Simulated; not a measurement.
The parent structure is ZnCu2SnSe4 (space group I-4, No. 82).

```yaml
crystal:
  lattice:
    - [-2.88187, 2.88187, 5.76308]
    - [2.88187, -2.88187, 5.76308]
    - [2.88187, 2.88187, -5.76308]
  atoms:
    - { symbol: Cu, position: [0.00000, 0.00000, 0.00000] }
    - { symbol: Cu, position: [0.75000, 0.25000, 0.50000] }
    - { symbol: Zn, position: [0.25000, 0.75000, 0.50000] }
    - { symbol: Sn, position: [0.50000, 0.50000, 0.00000] }
    - { symbol: Se, position: [0.63877, 0.62946, 0.52869] }
    - { symbol: Se, position: [0.10077, 0.11008, 0.47131] }
    - { symbol: Se, position: [0.37054, 0.89923, 0.00931] }
    - { symbol: Se, position: [0.88992, 0.36123, 0.99069] }
```

Level of theory: PBE (PAW; 420 eV plane waves; without spin-orbit coupling), earlier PAW set.

Before the change:

| Item | Result |
|---|---|
| Density | 5.44 g/cm³ |
| Valley order | Γ 0.03 eV; X (0, 0, 1/2) 0.13 eV; M (1/2, 1/2, 1/2) 0.84 eV |

One thing is altered: cell and atoms relaxed at a pressure of 3 GPa.

Question: How does this affect the density?

Answer: The density goes up by 0.27 g/cm³ (5.44 g/cm³ → 5.71 g/cm³).

Question: How does this affect the valley order?

Answer: The valley order (the lowest conduction-band minima on the path, energy above the VBM, named in the base's zone) becomes Γ 0.03 eV; X (0, 0, 1/2) 0.18 eV; M (1/2, 1/2, 1/2) 0.88 eV (base: Γ 0.03 eV; X (0, 0, 1/2) 0.13 eV; M (1/2, 1/2, 1/2) 0.84 eV).

Load acts through the strain it causes; cell and atoms are relaxed under it. Whether these cells are dynamically stable was not tested. The final runs are not spin-polarised.
